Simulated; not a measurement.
Al (fcc), Σ9 (221) [1-10] symmetric tilt. One Zn atom replaces one Al atom in a bicrystal of 28 atoms (one solute to 25 Å² of one boundary, a high coverage); atoms relaxed, cell held. Energies count from the site farthest from both boundaries, which lies only 4.7 Å away; negative means that the solute is drawn to the site. The cell is neutral. k-points: Γ-centred 4×11×2 mesh; occupations: Fermi-Dirac, 0.10 eV; spin polarisation not allowed. No spin-orbit coupling.

Sites tried, by distance from the nearest boundary plane (Å): 0.64, 0.64, 1.03, 1.96.

Does Zn segregate by PBE, and with what energy at each site?

0.64 Å: -0.14 eV; 0.64 Å: -0.14 eV; 1.03 Å: -0.02 eV; 1.96 Å: -0.11 eV. The most favoured site tried binds it by 0.14 eV.
